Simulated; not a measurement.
O on the 1x1 (0001) surface of hcp Ru, one in a 3x3 cell, energies for each (57.7 Å²). Energies are against ½ O2(g), without zero-point or thermal terms; each row is named by its start.

These are PBE (plane waves to 420 eV, PAW) values and carry that method's errors.

Model: 37-atom slab, 6.3 Å thick at the start under the adsorbate (thin: gaps and levels are the slab's own), 4x4x1 mesh, Fermi-Dirac 0.1 eV, dipole correction, 18 atoms held, the rest relaxed; each run with such symmetry as its start has; spin where the adsorbate may keep a moment, no spin-orbit, no U, no dispersion correction.

A negative adsorption energy means that the adsorbate is more stable on the surface than in its reference. Starts that drift may end in the same place. Heights count from the host atoms within 0.3 Å of the top one.

```csv
starting site,E_ads (eV),height (Å),nearest host atom (Å),bonded to,Δ work function (eV),lateral drift (Å),moment (μB)
top Ru,?,1.96,Ru 1.72,Ru,0.40,0.0,0.0
hollow Ru-Ru-Ru,-2.50,?,Ru 2.03,3 Ru,0.23,0.0,–
hollow Ru-Ru-Ru over Ru at depth 2.1 Å,-2.88,1.17,Ru 1.99,3 Ru,0.11,0.0,–
bridge Ru-Ru (span 2.7 Å),-2.88,1.17,Ru 1.99,3 Ru,0.11,0.8,–
```

Problem. Complete the blanks.

Solution. 
- top Ru, E_ads (eV): -1.51
- hollow Ru-Ru-Ru, height (Å): 1.36
